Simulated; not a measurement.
A structure of TiAl (1 0 1) on monoclinic HfO2 (1 0 0) (film strained to the substrate, faces as cut) off equilibrium:

```yaml
crystal:
  lattice:
    - [5.35245, 0.00000, -0.01095]
    - [0.00000, 5.21201, 0.03187]
    - [-2.72460, 1.00290, 20.64471]
  atoms:
    - { symbol: Hf, position: [0.42727, 0.51354, 0.23506] }
    - { symbol: Hf, position: [0.01599, 0.47422, 0.10375] }
    - { symbol: Hf, position: [0.53149, 0.04772, 0.10006] }
    - { symbol: Hf, position: [0.92191, 0.94302, 0.23614] }
    - { symbol: O, position: [0.57950, 0.80876, 0.18578] }
    - { symbol: O, position: [0.85706, 0.19257, 0.15725] }
    - { symbol: O, position: [0.36280, 0.31064, 0.15508] }
    - { symbol: O, position: [0.08250, 0.67116, 0.18872] }
    - { symbol: O, position: [0.66581, 0.34965, 0.04001] }
    - { symbol: O, position: [0.81972, 0.82054, 0.06925] }
    - { symbol: O, position: [0.28284, 0.72195, 0.05497] }
    - { symbol: O, position: [0.17840, 0.20820, 0.04316] }
    - { symbol: Hf, position: [0.42740, 0.44772, 0.48230] }
    - { symbol: Hf, position: [0.00866, 0.41874, 0.34987] }
    - { symbol: Hf, position: [0.50232, 0.98910, 0.34710] }
    - { symbol: Hf, position: [0.89775, 0.89498, 0.48116] }
    - { symbol: O, position: [0.55714, 0.75441, 0.43281] }
    - { symbol: O, position: [0.85039, 0.12166, 0.39829] }
    - { symbol: O, position: [0.35048, 0.25278, 0.40011] }
    - { symbol: O, position: [0.06591, 0.60258, 0.43756] }
    - { symbol: O, position: [0.68769, 0.22713, 0.28155] }
    - { symbol: O, position: [0.74790, 0.71102, 0.30639] }
    - { symbol: O, position: [0.24807, 0.70995, 0.30754] }
    - { symbol: O, position: [0.18760, 0.20708, 0.28214] }
    - { symbol: O, position: [0.70514, 0.19027, 0.52519] }
    - { symbol: O, position: [0.78236, 0.64487, 0.55348] }
    - { symbol: O, position: [0.30404, 0.57291, 0.56674] }
    - { symbol: O, position: [0.20267, 0.09144, 0.52880] }
    - { symbol: Ti, position: [0.57579, 0.34431, 0.62391] }
    - { symbol: Ti, position: [0.01580, 0.33420, 0.59074] }
    - { symbol: Al, position: [0.31445, 0.88337, 0.61148] }
    - { symbol: Al, position: [0.82201, 0.84590, 0.63082] }
    - { symbol: Ti, position: [0.63859, 0.04268, 0.73507] }
    - { symbol: Ti, position: [0.13641, 0.06062, 0.72900] }
    - { symbol: Al, position: [0.37804, 0.55832, 0.72785] }
    - { symbol: Al, position: [0.88858, 0.53442, 0.73489] }
    - { symbol: Ti, position: [0.69165, 0.73377, 0.84087] }
    - { symbol: Ti, position: [0.19337, 0.72528, 0.84717] }
    - { symbol: Al, position: [0.44261, 0.24736, 0.84151] }
    - { symbol: Al, position: [0.95623, 0.21603, 0.85190] }
    - { symbol: Ti, position: [0.77555, 0.44408, 0.95318] }
    - { symbol: Ti, position: [0.31238, 0.46752, 0.97584] }
    - { symbol: Al, position: [0.52971, 0.94517, 0.94425] }
    - { symbol: Al, position: [0.02477, 0.92350, 0.00728] }
```

Level of theory: PBE (plane waves to 420 eV, PAW). Scalar-relativistic, without spin–orbit coupling; the runs are not spin-polarised. Its k-point mesh 5×5×1, Fermi–Dirac width 0.05 eV.

Problem. What forces act on the atoms (eV/Å, in the order given), and what is the pressure?

Solution. 
```
atom      Fx      Fy      Fz
----  ------  ------  ------
Hf1    0.193   0.108   0.601
Hf2   -0.126   0.146   0.706
Hf3   -0.110  -0.330   0.538
Hf4    0.281  -0.058   0.617
O5    -0.026   0.182  -0.349
O6    -0.055   0.098  -0.157
O7    -0.031  -0.093  -0.168
O8    -0.035  -0.188  -0.401
O9     0.454   0.106  -0.444
O10    0.060   0.231  -0.766
O11    0.184   0.030  -0.383
O12   -0.487  -0.136  -0.722
Hf13  -0.010   0.213  -1.285
Hf14  -0.200   0.022  -0.869
Hf15  -0.235  -0.002  -0.840
Hf16   0.365   0.139  -1.127
O17    0.069  -0.194   0.391
O18   -0.054  -0.235   0.534
O19    0.079   0.206   0.522
O20    0.046   0.130   0.575
O21   -0.013   0.019   0.003
O22   -0.064  -0.060   0.112
O23   -0.038   0.088   0.109
O24    0.090   0.000   0.006
O25    0.248   0.129   1.127
O26   -0.253   0.150   1.304
O27   -0.681   0.392   0.343
O28    0.060   0.293   0.734
Ti29  -0.071   0.255   0.269
Ti30   0.772  -0.505  -0.685
Al31  -0.057   0.133   0.151
Al32  -0.018   0.096  -0.026
Ti33  -0.161  -0.601  -0.493
Ti34  -0.093  -0.325  -0.813
Al35   0.147  -0.083   0.337
Al36  -0.172  -0.047  -0.078
Ti37  -0.192   0.072   0.170
Ti38   0.415   0.192   0.015
Al39   0.186   0.136   0.053
Al40  -0.044   0.294   0.018
Ti41  -0.672  -0.674   0.770
Ti42   0.100   0.067  -0.128
Al43   0.072  -0.082  -0.395
Al44   0.078  -0.314   0.123
```

Pressure: 0.87 GPa.
